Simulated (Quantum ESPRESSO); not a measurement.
Quantum ESPRESSO is run on RhCl3 (C2/m, 8 atoms in the cell), and the run fails. The aim is a self-consistent single point with DFT, PBEsol, plane waves, GBRV 1.5 ultrasoft (PBESOL) pseudopotentials.

Cell that was meant: a = 5.9475 Å, b = 5.9475 Å, c = 6.0300 Å, α = 99.47°, β = 99.47°, γ = 119.97°.

Part of the input:

```fortran
  nat = 8
  ntyp = 2
  ecutwfc = 40
  ecutrho = 40
  occupations = 'smearing'
  smearing = 'cold'
  degauss = 0.0073499
```

Log, with long lists cut:

```
 %%%%%%%%%%%%%%%%%%%%%%%%%%%%%%%%%%%%%%%%%%%%%%%%%%%%%%%%%%%%%%%%%%%%%%%%%%%%%%
     Error in routine set_cutoff (1):
     ecutrho <= ecutwfc?!?
 %%%%%%%%%%%%%%%%%%%%%%%%%%%%%%%%%%%%%%%%%%%%%%%%%%%%%%%%%%%%%%%%%%%%%%%%%%%%%%

     stopping ...
```

Read the log: what does the program object to, and what is the fix?

The fault is a density cutoff or grid that is too coarse; here the program stops on it instead of giving results. To fix it, restore the density cutoff. The program stopped before any SCF iteration.

The sound input it was made from differs as follows (other fixes are possible):
```diff
-  ecutrho = 40
+  ecutrho = 320
```

With that input, the run converged in 12 iterations: free energy E − TS -7373.1861 eV; top of the valence band (on the code's own zero) 5.43 eV; gap on the k-point mesh 1.56 eV; pressure 2.51 GPa; largest force (vector length) 0.551 eV/Å (DFT, PBEsol, plane waves, GBRV 1.5 ultrasoft (PBESOL) pseudopotentials).

On the sound input: the starting cell comes from a database of published, mostly measured structures (it also holds non-ambient and calculated ones), without a prior relaxation at this level.
